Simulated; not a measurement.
ZnS (R3m), PBE with spin-orbit coupling, rigid bands: Condition of this run: uniaxial stress along [111] of -3 GPa (compression positive) (the target of the relaxation). band gap 2.07 eV, N_c = 2.02e18 cm⁻³ and N_v = 2.73e19 cm⁻³ at 300 K, conductivity masses of 0.186 mₑ (electrons) and 0.768 mₑ (holes). Take k_BT = 0.02585 eV.

Question: What thermal injection velocity √(2k_BT/πm) limits a ballistic channel?

Answer: 1.25e7 cm/s for electrons and 6.14e6 cm/s for holes, a ratio of √(m_h/m_e) = 2.03, for dilute carriers.

Question: Find the intrinsic carrier density and the intrinsic Fermi level.

Answer: n_i = √(N_c N_v) exp(−E_g/2k_BT) = 7.43e18 × exp(−40.04) = 3.0e1 cm⁻³. The level lies (k_BT/2) ln(N_v/N_c) = 34 meV from mid-gap (positive towards the conduction band). Each 0.1 eV added to the gap lowers n_i by a factor of 6.9.

Question: A film of it is 5 nm thick. Estimate the confinement energies in an infinite well.

Answer: ħ²π²/(2m t²) = 0.376 eV·nm²/(m/mₑ × t²) gives 80.9 meV for electrons and 19.6 meV for holes, so the gap would widen to about 2.17 eV. Finite barriers and nonparabolic bands lower this, and with several valleys or bands the heaviest mass along the normal sets the lowest level, not this average.

Rigid, parabolic bands with the computed gap; masses take one relaxation time for all states. Geometry: cell and atoms relaxed with PBEsol.
